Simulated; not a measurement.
# fcc La (0 0 1) on 4H silicon carbide (0 0 1) (film strained to the substrate, started from cuts of the bulks and a machine-learned relaxation; slabs Si40C40 and La12, which can lie off the formulas)

A periodic stack without vacuum, fcc La (0 0 1) on 4H silicon carbide (0 0 1) (film strained to the substrate, started from cuts of the bulks and a machine-learned relaxation; slabs Si40C40 and La12, which can lie off the formulas): substrate slab Si40C40, film La12, surface cells [[-2, 1], [-1, -2]] and [[1, 2], [-2, -1]], film strained by -2.4 and +1.4 %, outermost planes Si/C and La/La as cut. This is not the usual termination of silicon carbide: the cut leaves each outermost Si and C with one Si–C bond instead of three.

The start was prepared with a machine-learned potential, and the result is one local minimum, with the in-plane cell held and forces under 0.04 eV/Å; the film can end far from its bulk form. The carbon face has rebuilt: three of its five outermost C atoms have joined into a C–C–C chain, whose middle atom has left the Si below it. The heights and contacts below belong to this rebuilt face, not to an ideal one.

These are PBE (plane waves to 420 eV, PAW) values and carry that method's errors. No spin–orbit coupling; the runs are not spin-polarised; PBE gaps are too small against experiment. Its k-point mesh 4×5×1, Fermi–Dirac width 0.05 eV.

```
Quantity                                                                                                                  Value
--------------------------------------------------------------------------------  ---------------------------------------------
interface area                                                                                                          41.5 Å²
period                                                                                                                  32.05 Å
heights between the nearest atoms of the two slabs at the two interfaces                                        0.67 and 2.30 Å
La–Si contacts across the interfaces within 1.22 times the sum of covalent radii                                19, mean 3.34 Å
C–La contacts across the interfaces within 1.22 times the sum of covalent radii                                 15, mean 2.75 Å
estimate of the barrier                                                           withheld, since the two interfaces are unlike
slope of the mean potential energy in the substrate                                                              +2.1 MV/cm × e
```

```
CELL_PARAMETERS angstrom
      8.18562     0.00099     0.10624
     -1.75403     5.06350    -0.09818
     -0.07782    -1.81716    32.07892
ATOMIC_POSITIONS crystal
  Si 0.59137 0.75815 0.04011
  Si 0.87648 0.38803 0.03924
  Si 0.25546 0.58891 0.04065
  Si 0.42526 0.07990 0.03805
  Si 0.99268 0.97131 0.03870
  Si 0.63745 0.82895 0.19674
  Si 0.83731 0.42937 0.19696
  Si 0.23752 0.62906 0.19693
  Si 0.43743 0.22816 0.19685
  Si 0.03711 0.02890 0.19706
  Si 0.43276 0.52105 0.11812
  Si 0.63346 0.12578 0.11723
  Si 0.03385 0.32827 0.11854
  Si 0.23223 0.92561 0.11757
  Si 0.83229 0.72744 0.11770
  Si 0.64164 0.53151 0.27587
  Si 0.84164 0.13144 0.27597
  Si 0.24183 0.33127 0.27592
  Si 0.44187 0.93139 0.27594
  Si 0.04177 0.73135 0.27602
  C  0.62979 0.77999 0.09859
  C  0.83533 0.38943 0.09761
  C  0.23322 0.58247 0.09936
  C  0.43142 0.17853 0.09747
  C  0.02958 0.98786 0.09755
  C  0.64068 0.85597 0.25595
  C  0.84056 0.45591 0.25610
  C  0.24076 0.65591 0.25610
  C  0.44069 0.25513 0.25602
  C  0.04052 0.05555 0.25617
  C  0.43636 0.55166 0.17745
  C  0.63704 0.15407 0.17688
  C  0.03622 0.35365 0.17763
  C  0.23536 0.95347 0.17712
  C  0.83636 0.75373 0.17712
  C  0.64495 0.55861 0.33519
  C  0.84497 0.15829 0.33533
  C  0.24506 0.35818 0.33530
  C  0.44514 0.95848 0.33524
  C  0.04502 0.75807 0.33538
  Si 0.64594 0.90065 0.35495
  Si 0.84569 0.50039 0.35496
  Si 0.24651 0.70067 0.35494
  Si 0.44637 0.30079 0.35489
  Si 0.04609 0.10036 0.35502
  Si 0.65251 0.97038 0.51454
  Si 0.85344 0.57143 0.51263
  Si 0.25649 0.77368 0.51247
  Si 0.45666 0.37291 0.51461
  Si 0.05504 0.17259 0.51099
  Si 0.45114 0.66907 0.43419
  Si 0.64978 0.26857 0.43427
  Si 0.05046 0.47115 0.43362
  Si 0.25186 0.07067 0.43388
  Si 0.84917 0.86923 0.43398
  Si 0.66515 0.68210 0.59730
  Si 0.85733 0.26940 0.58938
  Si 0.25941 0.47529 0.58951
  Si 0.45336 0.07859 0.59764
  Si 0.05870 0.87402 0.58696
  C  0.64893 0.92728 0.41408
  C  0.84849 0.52697 0.41412
  C  0.25020 0.72777 0.41407
  C  0.44993 0.32772 0.41401
  C  0.04935 0.12725 0.41425
  C  0.65324 0.99758 0.57467
  C  0.85521 0.59592 0.57184
  C  0.26119 0.80120 0.57149
  C  0.46158 0.40332 0.57494
  C  0.05825 0.20221 0.56907
  C  0.45460 0.69474 0.49367
  C  0.65269 0.29406 0.49383
  C  0.05380 0.49952 0.49270
  C  0.25607 0.09856 0.49316
  C  0.85156 0.89607 0.49335
  C  0.70110 0.71919 0.65607
  C  0.89459 0.27713 0.64733
  C  0.22544 0.48662 0.64801
  C  0.42278 0.09332 0.65670
  C  0.05743 0.42434 0.65150
  La 0.07841 0.61144 0.79643
  La 0.75341 0.95125 0.79588
  La 0.39941 0.27386 0.79531
  La 0.44697 0.74350 0.69488
  La 0.08593 0.98815 0.67755
  La 0.69550 0.36781 0.69486
  La 0.08519 0.68487 0.96631
  La 0.75215 0.01922 0.96601
  La 0.41748 0.36501 0.96330
  La 0.41412 0.81102 0.87309
  La 0.07839 0.14301 0.87364
  La 0.74976 0.47951 0.87238
```
